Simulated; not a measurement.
Start from W in the bcc (W type) structure (space group Im-3m, No. 229).

```xyz
1
Lattice="-1.5918 1.5918 1.5918 1.5918 -1.5918 1.5918 1.5918 1.5918 -1.5918" Properties=species:S:1:pos:R:3 pbc="T T T"
W      0.0000     0.0000     0.0000
```

The other end (x = 1) is Cr in the bcc (W type) structure (space group Im-3m, No. 229; non-magnetic): 11.55 Å³/atom, gap zero.

The values are results of PBE, PAW, 420 eV (scalar-relativistic without spin-orbit coupling), not measurements.

Before the change:

Shortest interatomic distance: 2.757 Å
Band gap: zero

The change: Cr replaces 50.0 % of the W, ordered in a cell of 4 atoms (starting symmetry Imma) and fully relaxed.

Starting cell:

```xyz
4
Lattice="0.0000 0.0000 -3.0250 -3.0250 3.0250 0.0000 4.5375 1.5125 1.5125" Properties=species:S:1:pos:R:3 pbc="T T T"
Cr     0.0000     0.0000     0.0000
W     -1.5125     1.5125    -1.5125
Cr     0.0000     3.0250     0.0000
W      1.5125     1.5125    -1.5125
```

Task: What happens to the mixing energy?

Result: The mixing energy amounts to +0.07 eV/atom (to 0.01 eV only: unlike meshes or grids).

Task: What happens to the shortest interatomic distance?

Result: The shortest interatomic distance falls by 0.155 Å to 2.602 Å.

Task: Predict the new deviation of the volume from the linear.

Result: The deviation of the volume from the linear (Vegard-type) interpolation amounts to +0.9 %.

Task: How does this affect the band gap?

Result: The band gap remains zero.

Each cell is one ordered arrangement of few atoms, which overstates ordering effects compared with a random alloy. Stability against distortions was not tested. Seeded moments were not kept for x(Cr) = 0.5, 4 atoms, Imma and W → Cr. All final runs are without spin polarisation. Real Cr is antiferromagnetic at low temperature and ambient pressure, an order that this cell doesn't hold.
